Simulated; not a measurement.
P on the Sr site + O vacancy in rock-salt SrO (the name describes the start): one set of geometries, relaxed with PBE, evaluated (PAW, plane waves to 420 eV, 500 eV under r2SCAN) with PBE, r2SCAN.

Cell and caveats: 64-site cell; 2×2×2 shifted k-points; start: the Sr site; O 2.60 Å away; charged states image-corrected; energies good to tenths of an eV; relaxed from one start, so a lower configuration may exist; flagged in the runs: a doubtful potential alignment, a strain field that reaches the edge of the cell.

```json
[
 {"quantity": "host gap (eV)", "PBE": "3.33", "r2SCAN": "3.81"},
 {"quantity": "ε(+2/+1) above the VBM (eV)", "PBE": "1.66", "r2SCAN": "not settled"},
 {"quantity": "ε(+1/0) above the VBM (eV), not thermodynamic with either functional", "PBE": "2.75", "r2SCAN": "2.95"},
 {"quantity": "ε(0/−1) above the VBM (eV), not thermodynamic with either functional", "PBE": "2.29", "r2SCAN": "2.62"},
 {"quantity": "neutral formation energy against O2 molecule in a box, black phosphorus, fcc Sr (eV)", "PBE": "9.43", "r2SCAN": "10.20"},
 {"quantity": "largest moment on one atom at charge 0 (μB)", "PBE": "0.14", "r2SCAN": "0.15"}
]
```

PBE narrows the gap by 0.48 eV against r2SCAN, the highest level run, and puts the levels shown 0.27 eV lower above the valence-band maximum on average (from the rounded values).

The program is a code for electronic structure.
